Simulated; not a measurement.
Start of a relaxation of TaS2 on MoSSe (MoSSe trigonal-prismatic (1H); TaS2 trigonal-prismatic (1H); facing atoms over hollows or bridges; layers strained to one cell):

```
CELL_PARAMETERS angstrom
      3.21714     0.00000     0.00000
     -1.60857     2.78612     0.00000
      0.00000     0.00000    27.49000
ATOMIC_POSITIONS crystal
  S  0.66667 0.33333 0.32739
  Mo 0.33333 0.66667 0.38305
  Se 0.66667 0.33333 0.44562
  S  0.00000 0.00000 0.55838
  Ta 0.33333 0.66667 0.61550
  S  0.00000 0.00000 0.67261
```

All values below come from PBE (plane waves to 420 eV, PAW). No spin–orbit coupling; the runs are not spin-polarised. Its k-point mesh 15×15×1, Fermi–Dirac width 0.05 eV. A dipole correction is on.

Without a dispersion term the force test is met over a range of spacings. Held fixed: the whole cell; free forces relaxed under 0.012 eV/Å.

Problem. What does it relax into, and how much energy is released?

Solution. The energy falls by 0.057 eV, and the end has space group P3m1, which the start had and the run cannot lower; the largest move of an atom within the cell is 0.487 Å (S6).

```
CELL_PARAMETERS angstrom
      3.21714     0.00000     0.00000
     -1.60857     2.78612     0.00000
      0.00000     0.00000    27.49000
ATOMIC_POSITIONS crystal
  S  0.66667 0.33333 0.31069
  Mo 0.33333 0.66667 0.36669
  Se 0.66667 0.33333 0.42915
  S  0.00000 0.00000 0.57369
  Ta 0.33333 0.66667 0.63202
  S  0.00000 0.00000 0.69031
```
